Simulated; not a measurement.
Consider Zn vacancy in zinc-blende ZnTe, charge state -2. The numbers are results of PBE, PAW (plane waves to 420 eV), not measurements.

Settings: 64 host sites, the relaxed PBE lattice, one k-point at (0.250, 0.250, 0.250), smearing 0.01 eV, spin-restricted, no image-charge correction. No zero-point or tunnelling terms. Spin-orbit coupling is left out. The charge state is imposed; whether it is stable for some Fermi level was not computed. Forms of the defect that were not tried may lie lower.

Barriers: single points on a 2×2×2 k-point mesh shifted by half a step at the bands' geometries.

The step: one Zn atom jumps into the vacancy from a nearby Zn site. Atoms about the jump, Cartesian Å from the middle of the jump, before and after:

```json
[
 {"atom": "Zn1", "x0": "0.00", "y0": "-1.49", "z0": "1.49", "x1": "0.00", "y1": "1.49", "z1": "-1.49"},
 {"atom": "Te2", "x0": "1.37", "y0": "0.08", "z0": "-0.10", "x1": "1.38", "y1": "-0.09", "z1": "0.08"},
 {"atom": "Te3", "x0": "-1.49", "y0": "0.14", "z0": "-2.95", "x1": "-1.62", "y1": "0.00", "z1": "-3.06"},
 {"atom": "Te4", "x0": "-1.62", "y0": "-3.07", "z0": "0.00", "x1": "-1.48", "y1": "-2.95", "z1": "0.15"},
 {"atom": "Te5", "x0": "-1.55", "y0": "3.00", "z0": "-0.09", "x1": "-1.62", "y1": "3.07", "z1": "0.02"},
 {"atom": "Te6", "x0": "-1.62", "y0": "0.01", "z0": "3.07", "x1": "-1.55", "y1": "-0.09", "z1": "3.01"},
 {"atom": "Zn7", "x0": "-3.09", "y0": "-1.47", "z0": "-1.63", "x1": "-3.09", "y1": "-1.63", "z1": "-1.46"},
 {"atom": "Zn8", "x0": "-3.12", "y0": "1.62", "z0": "1.49", "x1": "-3.12", "y1": "1.49", "z1": "1.64"}
]
```

**Question.** Give the saddle-point geometry and the barrier.

**Answer.** 
```
atom      x      y      z
----  -----  -----  -----
Zn1   -0.80  -0.01  -0.01
Te2    1.76   0.03  -0.01
Te3   -1.57   0.02  -2.91
Te4   -1.56  -2.91   0.02
Te5   -1.61   2.92   0.03
Te6   -1.61   0.03   2.92
Zn7   -3.23  -1.62  -1.62
Zn8   -3.29   1.64   1.64
```
It lies 1.29 eV above the start and 1.29 eV above the end. The saddle point's order was not checked, and it lies on a symmetry element of the cell, where a band can be held.
